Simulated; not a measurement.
Related cells compared by their band gap.

Cell A: B (diamond, Fd-3m), 2 atoms in the cell; this is a structure built by hand that this text hasn't matched to a measured one, k-point mesh 16×16×16 on the run's own vectors.
```xyz
2
Lattice="0.0000 2.0260 2.0260 2.0260 0.0000 2.0260 2.0260 2.0260 0.0000" Properties=species:S:1:pos:R:3 pbc="T T T"
B      2.0260     2.0260     2.0260
B      3.0389     3.0389     3.0389
```

Cell B: C (diamond, Fd-3m), 2 atoms in the cell, k-point mesh 16×16×16 on the run's own vectors.
```
CELL_PARAMETERS angstrom
      0.00000     1.78579     1.78579
      1.78579     0.00000     1.78579
      1.78579     1.78579     0.00000
ATOMIC_POSITIONS crystal
  C  0.25000 0.25000 0.25000
  C  0.00000 0.00000 0.00000
```

All numbers come from an electronic-structure code, plane waves with PAW, the program's default PAW set, cutoff 420 eV, 500 eV for r2SCAN. The structures are at rest with PBE; other levels are single points on them. Neutral cells; Fermi-Dirac smearing of at most 0.05 eV in the solids, energies taken to zero width. The lattices are those relaxed with PBE, so at other levels the solids can be strained, which adds to the spread. A dispersion term ran beside these levels; it doesn't touch the electrons. Gaps are highest filled to lowest empty Kohn-Sham level on the run's k-point mesh, states of defects and surfaces included; edges off the mesh make the true gap smaller, and under 0.08 eV counts as none.

Problem. Predict the band gap (eV) of each cell with r2SCAN.

Solution. 
| system | r2SCAN |
|---|---|
| A | none |
| B | 4.34 (indirect) |

With r2SCAN the value of B exceeds that of A by 4.34 eV.

Problem. How do the other levels compare?

Solution. 
| system | PBE |
|---|---|
| A | none |
| B | 4.13 (indirect) |

With PBE the value of B exceeds that of A by 4.13 eV.
